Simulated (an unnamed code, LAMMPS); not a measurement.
Σ33 (554) [1-10] symmetric tilt, annealed from start 2, in Si (diamond structure). Cell 31.42 × 15.47 × 26.05 Å, Si624, 624 atoms. Prepared with modified Tersoff potential of Kumagai et al. (Si.tersoff.mod) run with LAMMPS: 40 ps at 1250 K, cooling over 40 ps and minimisation with the cell free along the normal, at the potential's lattice parameter; then scaled to the PBE one. 

Basis: localised support functions (accuracy medium) on a full density matrix. k-points: zone centre alone; occupations: Fermi-Dirac, 0.020 eV; spin polarisation not allowed. Spin-orbit coupling is left out.

The relaxation was stopped after a set number of steps, with force components up to 0.172 eV/Å left.

Q: What is the computed energy, gap and bonding (PBE, support functions at accuracy medium on the grid of 420 eV (unnamed code))?

A: 
* **energy over the perfect crystal(s), per atom**: 80 meV/atom
* **boundary energy (mean of two; the reference samples k-space alike but not identically)**: 0.83 J/m²
* **electronic character of the cell**: no gap resolved at this smearing
* **coordination (neighbours within 2.814 Å)**: 0.2 % 3-fold, 96.2 % 4-fold, 2.7 % 5-fold, 1.0 % 6-fold
* **Si-Si bonds, mean ± spread**: 2.378 ± 0.056 Å
* **bond angles, mean ± spread**: 108.9° ± 8.9°
* **pressure**: 0.35 GPa
